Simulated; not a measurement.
# CaFe2As2, element substitutions

Base system: CaFe2As2 (space group I4/mmm, No. 139; non-magnetic; a cell from a computed database, its experimental status unchecked).

```xyz
5
Lattice="-1.9650 1.9650 5.0954 1.9650 -1.9650 5.0954 1.9650 1.9650 -5.0954" Properties=species:S:1:pos:R:3 pbc="T T T"
Ca     0.0000     0.0000     5.0954
Fe     0.0000     1.9650     2.5477
Fe     1.9650     0.0000     2.5477
As     0.0000     0.0000     8.7973
As     0.0000     0.0000     1.3936
```

Each row replaces one element on all its sites; cell and atoms are relaxed.

Computed with PBEsol (plane waves to 420 eV, PAW, without spin-orbit coupling).

```
change   volume per atom  c/a ratio
-------  ---------------  ---------
base            15.74 Å³      2.593
As → Sb         20.07 Å³      2.666
As → Sn         19.87 Å³      2.991
Fe → Pd         18.54 Å³      2.366
```

The magnetic state is the one reached from the starting moments; the real material's order can differ, and small cells can't hold many antiferromagnetic ones. Stability against distortions was not tested. As relaxed here, CaFe2Sb2 and CaFe2Sn2 are hypothetical phases, not in the database extracts checked. For CaPd2As2 in this form, whether it has been made was not checked. Seeded moments were not kept for the base. The base started in Fmmm and relaxed to I4/mmm at this level. Spin-polarised in the final run: CaFe2Sb2 and CaFe2Sn2; the other runs are not.

The program is an electronic-structure code.
